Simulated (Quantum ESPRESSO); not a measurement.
Output of a Quantum ESPRESSO run (abridged):

```
     Message from routine setup:
     using ibrav=0 with symmetry is DISCOURAGED, use correct ibrav instead
     G-vector sticks info
     --------------------
     sticks:   dense  smooth     PW     G-vecs:    dense   smooth      PW
     Sum        2647    2115    593               141571   101273   14767

     bravais-lattice index     =            0
     lattice parameter (alat)  =      12.8850  a.u.
     unit-cell volume          =    2964.8216 (a.u.)^3
     number of atoms/cell      =           36
     number of atomic types    =            3
     number of electrons       =       180.00
     number of Kohn-Sham states=           96
     kinetic-energy cutoff     =      40.0000  Ry
     charge density cutoff     =     200.0000  Ry
     scf convergence threshold =      1.0E-10
     mixing beta               =       0.7000
     number of iterations used =            8  plain     mixing
     Exchange-correlation= SLA  PW   PSX  PSC
                           (   1   4  10   8   0   0   0)

     crystal axes: (cart. coord. in units of alat)
               a(1) = (   1.000000   0.000000   0.000000 )
               a(2) = (   0.000000   1.005064   0.000000 )
               a(3) = (  -0.362817   0.000000   1.378947 )

     reciprocal axes: (cart. coord. in units 2 pi/alat)
               b(1) = (  1.000000 -0.000000  0.263112 )
               b(2) = (  0.000000  0.994962 -0.000000 )
               b(3) = (  0.000000  0.000000  0.725191 )

     ./cd_pbesol_v1.uspp.F.UPF
     Pseudo is Ultrasoft + core correction, Zval = 12.0
     Using radial grid of  889 points,  6 beta functions with:
     Q(r) pseudized with  6 coefficients,  rinner =    1.000   1.000   1.000
                                                       1.000   1.000

     ./si_pbesol_v1.uspp.F.UPF
     Pseudo is Ultrasoft + core correction, Zval =  4.0
     Using radial grid of  899 points,  6 beta functions with:
   [... lines left out ...]
        34        N      tau(  34) = (  0.6950700  0.5809300  0.3226000  )
        35        N      tau(  35) = (  0.4927800  0.5388700  0.0211100  )
        36        N      tau(  36) = (  0.4927800  0.4611300  0.5211100  )

     number of k points=     8
                       cart. coord. in units 2pi/alat
        k(    1) = (   0.0000000   0.0000000   0.0000000), wk =   0.1666667
        k(    2) = (   0.0000000   0.0000000  -0.3625956), wk =   0.1666667
        k(    3) = (   0.0000000  -0.4974808   0.0000000), wk =   0.1666667
        k(    4) = (   0.0000000  -0.4974808  -0.3625956), wk =   0.1666667
        k(    5) = (   0.3333333   0.0000000   0.0877040), wk =   0.3333333
        k(    6) = (   0.3333333   0.0000000  -0.2748916), wk =   0.3333333
        k(    7) = (   0.3333333  -0.4974808   0.0877040), wk =   0.3333333
        k(    8) = (   0.3333333  -0.4974808  -0.2748916), wk =   0.3333333

     Dense  grid:   141571 G-vectors     FFT dimensions: (  60,  60,  90)

     Smooth grid:   101273 G-vectors     FFT dimensions: (  54,  54,  80)

     Initial potential from superposition of free atoms

     starting charge     178.9907, renormalised to     180.0000

     negative rho (up, down):  4.143E-02 0.000E+00
     Self-consistent Calculation

     iteration #  1     ecut=    40.00 Ry     beta= 0.70
     Davidson diagonalization with overlap

---- Real-time Memory Report at c_bands before calling an iterative solver
           532 MiB given to the printing process from OS
           329 MiB allocation reported by mallinfo(arena+hblkhd)
------------------
     ethr =  1.00E-02,  avg # of iterations =  2.2

     negative rho (up, down):  4.165E-02 0.000E+00

     total energy              =    -763.19308880 Ry
     estimated scf accuracy    <       9.58106179 Ry

     iteration #  2     ecut=    40.00 Ry     beta= 0.70
     Davidson diagonalization with overlap

---- Real-time Memory Report at c_bands before calling an iterative solver
           811 MiB given to the printing process from OS
           417 MiB allocation reported by mallinfo(arena+hblkhd)
------------------
     ethr =  5.32E-03,  avg # of iterations =  3.0

     negative rho (up, down):  4.231E-02 0.000E+00

     total energy              =    -765.93470445 Ry
   [... lines left out ...]
     estimated scf accuracy    <       0.46104616 Ry

   [... 10 blocks of this kind left out ...]

     iteration # 14     ecut=    40.00 Ry     beta= 0.70
     Davidson diagonalization with overlap

---- Real-time Memory Report at c_bands before calling an iterative solver
           835 MiB given to the printing process from OS
           442 MiB allocation reported by mallinfo(arena+hblkhd)
------------------
     ethr =  1.45E-12,  avg # of iterations =  4.1

     negative rho (up, down):  4.204E-02 0.000E+00

     total energy              =    -767.21517714 Ry
     estimated scf accuracy    <          4.4E-10 Ry

     iteration # 15     ecut=    40.00 Ry     beta= 0.70
     Davidson diagonalization with overlap

---- Real-time Memory Report at c_bands before calling an iterative solver
           838 MiB given to the printing process from OS
           442 MiB allocation reported by mallinfo(arena+hblkhd)
------------------
     ethr =  2.45E-13,  avg # of iterations =  3.4

     negative rho (up, down):  4.204E-02 0.000E+00
     End of self-consistent calculation

          k = 0.0000 0.0000 0.0000 ( 12635 PWs)   bands (ev):

   -10.9647 -10.0971  -9.7315  -9.6243  -9.0430  -8.9593  -8.8830  -8.7179
    -8.4215  -8.2660  -8.0401  -7.9694  -7.8228  -7.6116  -7.3831  -7.3444
    -7.2026  -6.9837  -6.9333  -6.8543  -2.2882  -2.2025  -2.0413  -1.5492
    -1.3892  -1.3336  -1.2962  -1.2136  -0.9486  -0.9391  -0.8768  -0.8246
    -0.8059  -0.7585  -0.7488  -0.6963  -0.5869  -0.5799  -0.4683  -0.3427
    -0.0658   0.3373   0.7317   0.8125   0.9199   1.1056   1.3100   1.3592
     1.4086   1.6511   1.7633   1.7774   2.0821   2.1028   2.3161   2.4457
     2.5184   2.5621   2.6873   2.7971   2.8918   2.9251   2.9742   3.0671
     3.1705   3.2367   3.6728   3.8560   4.0234   4.2966   4.3974   4.4296
     4.6787   4.8213   4.9510   5.1068   5.1924   5.3608   5.4586   5.5130
     5.5277   5.6568   5.7742   5.8867   6.0198   6.0295   6.0805   6.2045
     6.3753   6.3955   8.3098   8.9025  10.7501  11.4465  11.7256  11.7773

     occupation numbers
     1.0000   1.0000   1.0000   1.0000   1.0000   1.0000   1.0000   1.0000
     1.0000   1.0000   1.0000   1.0000   1.0000   1.0000   1.0000   1.0000
     1.0000   1.0000   1.0000   1.0000   1.0000   1.0000   1.0000   1.0000
     1.0000   1.0000   1.0000   1.0000   1.0000   1.0000   1.0000   1.0000
     1.0000   1.0000   1.0000   1.0000   1.0000   1.0000   1.0000   1.0000
     1.0000   1.0000   1.0000   1.0000   1.0000   1.0000   1.0000   1.0000
     1.0000   1.0000   1.0000   1.0000   1.0000   1.0000   1.0000   1.0000
     1.0000   1.0000   1.0000   1.0000   1.0000   1.0000   1.0000   1.0000
     1.0000   1.0000   1.0000   1.0000   1.0000   1.0000   1.0000   1.0000
     1.0000   1.0000   1.0000   1.0000   1.0000   1.0000   1.0000   1.0000
     1.0000   1.0000   1.0000   1.0000   1.0000   1.0000   1.0000   1.0000
     1.0000   1.0000   0.0000   0.0000   0.0000   0.0000   0.0000   0.0000

          k = 0.0000 0.0000-0.3626 ( 12608 PWs)   bands (ev):

   -10.6959 -10.6959  -9.4585  -9.4585  -9.0120  -9.0120  -8.6645  -8.6645
    -8.3588  -8.3588  -8.1946  -8.1946  -7.7913  -7.7913  -7.3338  -7.3338
   [... lines left out ...]
     highest occupied, lowest unoccupied level (ev):     6.6742    8.3098
!    total energy              =    -767.21517714 Ry
   [... lines left out ...]

     negative rho (up, down):  4.204E-02 0.000E+00

     Forces acting on atoms (cartesian axes, Ry/au):

     atom    1 type  1   force =     0.00242181   -0.01316922    0.00103637
     atom    2 type  1   force =     0.00242181    0.01316922    0.00103637
     atom    3 type  2   force =    -0.00209164    0.00108868   -0.00074460
     atom    4 type  2   force =    -0.00209164   -0.00108868   -0.00074460
     atom    5 type  2   force =     0.00098264   -0.00093259    0.00003467
     atom    6 type  2   force =     0.00098264    0.00093259    0.00003467
   [... 25 lines left out ...]
     atom   32 type  3   force =     0.00057980    0.00091136   -0.00059307
     atom   33 type  3   force =    -0.00196491    0.00112026    0.00088728
     atom   34 type  3   force =    -0.00196491   -0.00112026    0.00088728
     atom   35 type  3   force =    -0.00122302   -0.00019069    0.00005496
     atom   36 type  3   force =    -0.00122302    0.00019069    0.00005496

     Total force =     0.024408     Total SCF correction =     0.000009

     negative rho (up, down):  4.204E-02 0.000E+00
          total   stress  (Ry/bohr**3)                   (kbar)     P=      -32.30
  -0.00022871   0.00000000   0.00000654          -33.64        0.00        0.96
   0.00000000  -0.00020122   0.00000000            0.00      -29.60        0.00
   0.00000654   0.00000000  -0.00022887            0.96        0.00      -33.67

   JOB DONE.
```

Task: What input produced this log?

Result: Other spellings and defaults could give the same log, and not every line can be read from it. The input that was run (DFT, PBEsol, plane waves, GBRV 1.5 ultrasoft (PBESOL) pseudopotentials):

```fortran
&control
  calculation = 'scf'
  prefix = 'run'
  outdir = './tmp'
  pseudo_dir = './'
  verbosity = 'high'
  tprnfor = .true.
  tstress = .true.
/
&system
  ibrav = 0
  nat = 36
  ntyp = 3
  ecutwfc = 40
  ecutrho = 200
  occupations = 'fixed'
  nbnd = 96
/
&electrons
  conv_thr = 1.0d-10
/
ATOMIC_SPECIES
Cd   112.4140  cd_pbesol_v1.uspp.F.UPF
Si    28.0850  si_pbesol_v1.uspp.F.UPF
N     14.0070  n_pbesol_v1.2.uspp.F.UPF
ATOMIC_POSITIONS crystal
Cd    0.994920000    0.971180000    0.703610000
Cd    0.994920000    0.028820000    0.203610000
Si    0.544280000    0.980530000    0.825870000
Si    0.544280000    0.019470000    0.325870000
Si    0.355230000    0.023080000    0.020880000
Si    0.355230000    0.976920000    0.520880000
Si    0.105500000    0.399720000    0.072010000
Si    0.105500000    0.600280000    0.572010000
Si    0.660650000    0.366340000    0.990820000
Si    0.660650000    0.633660000    0.490820000
Si    0.845450000    0.616080000    0.804280000
Si    0.845450000    0.383920000    0.304280000
Si    0.296200000    0.617010000    0.881460000
Si    0.296200000    0.382990000    0.381460000
Si    0.481300000    0.369820000    0.685340000
Si    0.481300000    0.630180000    0.185340000
N     0.749200000    0.846610000    0.812660000
N     0.749200000    0.153390000    0.312660000
N     0.559150000    0.136540000    0.971550000
N     0.559150000    0.863460000    0.471550000
N     0.323710000    0.868620000    0.868240000
N     0.323710000    0.131380000    0.368240000
N     0.152690000    0.158610000    0.036440000
N     0.152690000    0.841390000    0.536440000
N     0.284980000    0.505600000    0.720810000
N     0.284980000    0.494400000    0.220810000
N     0.446520000    0.119730000    0.672520000
N     0.446520000    0.880270000    0.172520000
N     0.880230000    0.394710000    0.127860000
N     0.880230000    0.605290000    0.627860000
N     0.074430000    0.569140000    0.931250000
N     0.074430000    0.430860000    0.431250000
N     0.695070000    0.419070000    0.822600000
N     0.695070000    0.580930000    0.322600000
N     0.492780000    0.538870000    0.021110000
N     0.492780000    0.461130000    0.521110000
K_POINTS automatic
3 2 2  0 0 0
CELL_PARAMETERS angstrom
   6.818470000     0.000000000     0.000000000
   0.000000000     6.852998000     0.000000000
  -2.473860000     0.000000000     9.402307000
```

The starting cell comes from a database of computed structures (which also holds hypothetical and non-ambient phases and stackings), without a prior relaxation at this level. Its lattice was rescaled by a random factor within 2.5 % of one. With a pressure of about -3 GPa the cell is away from its equilibrium volume at this level.
